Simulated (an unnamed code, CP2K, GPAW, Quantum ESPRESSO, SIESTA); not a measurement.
LiCuAuO₂ (Cm, 5 atoms in the cell) computed with different codes at matched settings

Self-consistent single point.

```yaml
crystal:
  lattice:
    - [2.83519, -1.65589, 0.00000]
    - [2.83519, 1.65589, 0.00000]
    - [-2.03778, 0.00000, 7.28757]
  atoms:
    - { symbol: Li, position: [0.57419, 0.57419, 0.75128] }
    - { symbol: Cu, position: [0.46189, 0.46189, 0.36133] }
    - { symbol: Au, position: [0.01625, 0.01625, 0.05170] }
    - { symbol: O, position: [0.91951, 0.91951, 0.77852] }
    - { symbol: O, position: [0.12192, 0.12192, 0.34883] }
```

All programs got the same cell, k-point mesh and kind of occupations (in the unnamed code's words: kpoints.mp_grid.grid = 9 9 4; scf.occupations.method = gaussian; scf.occupations.width = 0.1 eV); potentials, basis and cutoffs are each program's usual ones.

```
code                                                                                                                                 model  pressure (GPa)  largest force (eV/Å)  k-points       cutoff
----------------  ------------------------------------------------------------------------------------------------------------------------  --------------  --------------------  --------  -----------
GPAW                                                                         LDA (Perdew-Wang 92), GPAW PAW datasets LDA (gpaw-data 1.0.1)               –                 0.519        95       950 eV
SIESTA            LDA PW92, numerical atomic orbitals DZP, PseudoDojo LDA standard norm-conserving potentials (rewritten from UPF to PSML)           -7.10                 0.325       167  grid 300 Ry
unnamed                                                                                                LDA (PW92), PAW files made with PBE           -9.72                 0.948        95      default
Quantum ESPRESSO                                                                       LDA (PZ), GBRV 1.5 ultrasoft (LDA) pseudopotentials           -9.10                 0.793        95        50 Ry
CP2K                                                  LDA (Pade form), GPW, DZVP-MOLOPT-SR-GTH basis, GTH-PADE potentials (GTH_POTENTIALS)           -6.13                 0.225       163  grid 600 Ry
```

Size of the force on each atom (eV/Å): Sizes of forces hide their directions.

| code | Li1 | Cu2 | Au3 | O4 | O5 |
|---|---|---|---|---|---|
| GPAW | 0.042 | 0.269 | 0.073 | 0.519 | 0.364 |
| SIESTA | 0.072 | 0.322 | 0.315 | 0.258 | 0.325 |
| unnamed code | 0.097 | 0.331 | 0.168 | 0.948 | 0.546 |
| Quantum ESPRESSO | 0.096 | 0.318 | 0.070 | 0.793 | 0.501 |
| CP2K | 0.017 | 0.175 | 0.161 | 0.225 | 0.219 |

A dash marks a value that a program does not give, or that is left out as unsure.

The spread over the programs that give each value: pressure within 3.59 GPa; largest force within 0.723 eV/Å.

The starting cell comes from a database of computed structures (which also holds hypothetical and non-ambient phases and stackings), without a prior relaxation at this level. On the unnamed code's run: Spin-orbit coupling is off. Spin polarisation is off; with an odd number of electrons in the cell that forces a metal, and a magnetic state may lie lower. In the base run, with a pressure of about -9 GPa the cell is away from its equilibrium volume at this level.

Task: Why do the programs differ, and what cannot be compared?

Result: Differences of this kind can come from the potentials, where these differ, and from what each basis and cutoff leave unconverged. The valence holds different numbers of electrons (GPAW 35, SIESTA 53, the unnamed code 53, Quantum ESPRESSO 45, CP2K 37). The zero of total energies and Fermi levels follows the potentials and each program's conventions, so they are not compared here. SIESTA and CP2K use small atom-centred bases, whose incompleteness enters pressures, forces and empty levels differently from a plane-wave cutoff. The unnamed code's pressure is given at a fixed set of plane waves, as the other plane-wave codes print theirs; with its correction for the finite basis it is -9.37 GPa (the shift of 0.35 GPa shows how far the cutoff is from converged). The pressure of GPAW is left out: its cutoff lies under the one at which its stress was checked. The same LDA comes in different parametrisations, which differ slightly. The programs reduce the same mesh by symmetry to different extents, which changes the work and not the result. In the pressure, SIESTA (by 2.31) and CP2K (by 3.29) lie more than 1 GPa from the median of the plane-wave programs.

Left out of this page: ABINIT (with a known weakness of the program); FLEUR (stopped by limits of time or memory).

Keys are those of the unnamed code.
